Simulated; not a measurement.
This concerns the energy of configuration A over configuration B. The value is E(A) − E(B).

Cell A: a slab of composition Si28Ge4 built on Si (diamond, Fd-3m) (100), with 22 atoms on that crystal's sites, 32 atoms, square cell of 7.74 Å (59.8 Å²), symmetry Pm, 9.8 Å thick under 16 Å of vacuum, in-plane vectors held at the crystal's; planes from bottom to top: Si2 × 2 | Si4 × 5 | Ge4 | Si2 × 2; foreign atoms: two times Ge bound to 4 Si at 2.42–2.45 Å; two times Ge bound to 4 Si at 2.36–2.52 Å; spin state with PBE: run without spin, k-point mesh 3×3×1.
```yaml
crystal:
  lattice:
    - [7.73573, 0.00000, 0.00000]
    - [0.00000, 7.73573, 0.00000]
    - [0.00000, 0.00000, 25.47176]
  atoms:
    - { symbol: Si, position: [0.00000, 0.14024, 0.33814] }
    - { symbol: Si, position: [0.26550, 0.02256, 0.36373] }
    - { symbol: Si, position: [0.25060, 0.25173, 0.42590] }
    - { symbol: Si, position: [0.00000, 0.25393, 0.47787] }
    - { symbol: Si, position: [0.00000, 0.99973, 0.52936] }
    - { symbol: Si, position: [0.24984, 0.00152, 0.58301] }
    - { symbol: Ge, position: [0.24907, 0.26545, 0.63447] }
    - { symbol: Si, position: [0.00000, 0.30839, 0.69259] }
    - { symbol: Si, position: [0.00000, 0.42597, 0.30933] }
    - { symbol: Si, position: [0.23510, 0.49111, 0.36680] }
    - { symbol: Si, position: [0.25018, 0.76063, 0.41283] }
    - { symbol: Si, position: [0.00000, 0.76681, 0.46738] }
    - { symbol: Si, position: [0.00000, 0.51902, 0.52217] }
    - { symbol: Si, position: [0.24889, 0.50807, 0.57478] }
    - { symbol: Ge, position: [0.24856, 0.75187, 0.64034] }
    - { symbol: Si, position: [0.00000, 0.59079, 0.66276] }
    - { symbol: Si, position: [0.50000, 0.09413, 0.30686] }
    - { symbol: Si, position: [0.73450, 0.02256, 0.36373] }
    - { symbol: Si, position: [0.74940, 0.25173, 0.42590] }
    - { symbol: Si, position: [0.50000, 0.24902, 0.47840] }
    - { symbol: Si, position: [0.50000, 0.99359, 0.52908] }
    - { symbol: Si, position: [0.75016, 0.00152, 0.58301] }
    - { symbol: Ge, position: [0.75093, 0.26545, 0.63447] }
    - { symbol: Si, position: [0.50000, 0.31217, 0.69104] }
    - { symbol: Si, position: [0.50000, 0.37659, 0.33919] }
    - { symbol: Si, position: [0.76490, 0.49111, 0.36680] }
    - { symbol: Si, position: [0.74982, 0.76063, 0.41283] }
    - { symbol: Si, position: [0.50000, 0.75681, 0.46753] }
    - { symbol: Si, position: [0.50000, 0.51312, 0.52333] }
    - { symbol: Si, position: [0.75111, 0.50807, 0.57478] }
    - { symbol: Ge, position: [0.75144, 0.75187, 0.64034] }
    - { symbol: Si, position: [0.50000, 0.59381, 0.66130] }
```

Cell B: a slab of Si (diamond, Fd-3m) cut along (100), 32 atoms, square cell of 7.74 Å (59.8 Å²), symmetry Pm, 9.9 Å thick under 16 Å of vacuum, in-plane vectors held at the crystal's; planes from bottom to top: Si2 × 2 | Si4 × 6 | Ge2 × 2, its two faces unlike (dipole correction applied); added, foreign or displaced atoms, above the top plane and below the bottom plane: two Ge dimers above and two Si dimers below, both atoms of each dimer bound to 2 Si of the slab; spin state with PBE: run without spin, k-point mesh 3×3×1.
```yaml
crystal:
  lattice:
    - [7.73573, 0.00000, 0.00000]
    - [0.00000, 7.73573, 0.00000]
    - [0.00000, 0.00000, 25.47176]
  atoms:
    - { symbol: Si, position: [0.00000, 0.13933, 0.33732] }
    - { symbol: Si, position: [0.26413, 0.02056, 0.36326] }
    - { symbol: Si, position: [0.25026, 0.25033, 0.42482] }
    - { symbol: Si, position: [0.00000, 0.25266, 0.47692] }
    - { symbol: Si, position: [0.00000, 0.00016, 0.52900] }
    - { symbol: Si, position: [0.24928, 0.00676, 0.58418] }
    - { symbol: Si, position: [0.24980, 0.26856, 0.63285] }
    - { symbol: Ge, position: [0.00000, 0.29744, 0.69667] }
    - { symbol: Si, position: [0.00000, 0.42640, 0.30850] }
    - { symbol: Si, position: [0.23497, 0.49148, 0.36633] }
    - { symbol: Si, position: [0.25053, 0.75995, 0.41289] }
    - { symbol: Si, position: [0.00000, 0.76547, 0.46743] }
    - { symbol: Si, position: [0.00000, 0.51652, 0.52189] }
    - { symbol: Si, position: [0.24989, 0.50539, 0.57442] }
    - { symbol: Si, position: [0.24887, 0.74766, 0.63405] }
    - { symbol: Ge, position: [0.00000, 0.60644, 0.66920] }
    - { symbol: Si, position: [0.50000, 0.09538, 0.30751] }
    - { symbol: Si, position: [0.73587, 0.02056, 0.36326] }
    - { symbol: Si, position: [0.74974, 0.25033, 0.42482] }
    - { symbol: Si, position: [0.50000, 0.24710, 0.47723] }
    - { symbol: Si, position: [0.50000, 0.99510, 0.52928] }
    - { symbol: Si, position: [0.75072, 0.00676, 0.58418] }
    - { symbol: Si, position: [0.75020, 0.26856, 0.63285] }
    - { symbol: Ge, position: [0.50000, 0.29975, 0.69610] }
    - { symbol: Si, position: [0.50000, 0.37876, 0.33876] }
    - { symbol: Si, position: [0.76503, 0.49148, 0.36633] }
    - { symbol: Si, position: [0.74947, 0.75995, 0.41289] }
    - { symbol: Si, position: [0.50000, 0.75771, 0.46780] }
    - { symbol: Si, position: [0.50000, 0.51061, 0.52219] }
    - { symbol: Si, position: [0.75011, 0.50539, 0.57442] }
    - { symbol: Si, position: [0.75113, 0.74766, 0.63405] }
    - { symbol: Ge, position: [0.50000, 0.60981, 0.66861] }
```

Plane-wave PAW calculations with the program, its default PAW set, cutoff 420 eV, 500 eV for r2SCAN. The structures are at rest with PBE, within the held lattices; other levels are single points on them. HSE06 runs on coarser k-point meshes, mended by the PBE difference between the two meshes. Neutral cells; Fermi-Dirac smearing of at most 0.05 eV in the solids, energies taken to zero width. The lattices are those relaxed with PBE or held as stated, so at other levels the solids can be strained, which adds to the spread. Larger cells are relaxed from a start prepared with the learned potential CHGNet, on a coarser mesh till forces fall under 0.03 eV/Å, which some starts already meet. A dispersion term (D3(BJ), or D4 for r2SCAN) was computed beside these levels and is taken off wherever the name lacks it. Static lattices, no vibrational contributions. No structure search was made; lower ones may exist. Values are for these cell sizes. Cell A has symmetry Pm and got no random move, so less symmetric positions, which may lie lower, weren't tried. Cell B has symmetry Pm and got no random move, so less symmetric positions, which may lie lower, weren't tried.

Question: Predict the value from r2SCAN.

Answer: 0.89 eV for A less B, so B lies lower.

Question: What do the other levels give, and how wide is the spread?

Answer: 
```csv
Level,value (eV),less r2SCAN
PBE,1.03,0.14
HSE06,0.86,-0.03
```

The levels span 0.17 eV, from HSE06 (0.86) to PBE (1.03).
